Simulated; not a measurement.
Antifluorite K2S was calculated with r²SCAN (PAW).

Total energies, extrapolated to zero smearing (they compare only within this program, potentials and cutoff; free atoms with spin allowed, lowest state found):

```csv
system,energy (eV/atom)
"antifluorite K2S, relaxed",-1331.5220
free K atom,-1541.6298
free S atom,-902.8622
```

### Question
Work out the cohesive energy per atom.

### Answer
E_coh = [2 × (-1541.6298) + 1 × (-902.8622)]/3 − (-1331.5220) = 2.81 eV/atom. The reference value is 2.9 ± 0.03 eV/atom (derived here from tabulated measurements, copied from a table, unchecked, brought to a static lattice with a Debye model, atoms in their spin–orbit ground levels; inputs from the CRC Handbook), a difference of -0.09 eV/atom.

The PAW data were made under PBE.
